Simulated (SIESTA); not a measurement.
## Parameter sweep on a (001) slab of YP (cut from a parent of space group no. 225; 8 atoms in the cell)

```yaml
crystal:
  lattice:
    - [3.99657, 0.00000, 0.00000]
    - [-3.99657, 3.99657, 0.00000]
    - [0.00000, 0.00000, 22.47800]
  atoms:
    - { symbol: P, position: [0.00000, 0.00000, 0.43714] }
    - { symbol: P, position: [0.00000, 0.50000, 0.31142] }
    - { symbol: P, position: [0.00000, 0.00000, 0.68858] }
    - { symbol: P, position: [0.00000, 0.50000, 0.56286] }
    - { symbol: Y, position: [0.00000, 0.50000, 0.43714] }
    - { symbol: Y, position: [0.00000, 0.00000, 0.31142] }
    - { symbol: Y, position: [0.00000, 0.50000, 0.68858] }
    - { symbol: Y, position: [0.00000, 0.00000, 0.56286] }
```

Base run A: GGA PBE, numerical atomic orbitals DZP, PseudoDojo PBE standard norm-conserving potentials (rewritten from UPF to PSML) (SIESTA), self-consistent single point.

Its settings: XC.functional = GGA; XC.authors = PBE; potentials = PseudoDojo PBE standard; PAO.BasisSize = DZP; PAO.EnergyShift = 0.01 Ry; MeshCutoff = 350 Ry; kgrid.MonkhorstPack = 9 9 1; OccupationFunction = MP; OccupationMPOrder = 0; ElectronicTemperature = 200 meV; MaxSCFIterations = 150; SCF.Mixer.Method = Pulay; SCF.Mixer.Weight = 0.25; SCF.Mixer.History = 6; SCF.DM.Tolerance = 1.0E-04.

The starting cell comes from a database of published, mostly measured structures (it also holds non-ambient and calculated ones), without a prior relaxation at this level. The slab is cut from that crystal, and its faces are unrelaxed. Spin polarisation is off, though cut faces can carry moments; a gap of a slab can lie between surface states. The odd 9 × 9 mesh holds no point at the zone boundary's midpoints or corners, so the gap on the mesh is only an upper bound: the slab's true gap at this level may be smaller or closed. Values carry the incompleteness of an atom-centred basis.

```csv
run,change,largest force (eV/Å),gap on the mesh (eV),basis size
A,base,0.730,0.155,128
B,PAO.BasisSize: DZP → SZ,1.071,0.178,56
C,PAO.BasisSize: DZP → SZP,0.682,0.163,88
D,PAO.BasisSize: DZP → DZ,0.889,0.161,96
E,PAO.BasisSize: DZP → TZP,0.766,0.151,168
```

Run E against A: The largest force goes from 0.730 to 0.766 eV/Å and the gap on the mesh hardly changes (0.155 to 0.151 eV).

Run B against A: The largest force goes from 0.730 to 1.071 eV/Å and the gap on the mesh goes from 0.155 to 0.178 eV.

Run D against A: The largest force goes from 0.730 to 0.889 eV/Å and the gap on the mesh goes from 0.155 to 0.161 eV.

Left out of this page: 1 run of the series failed or unconverged.
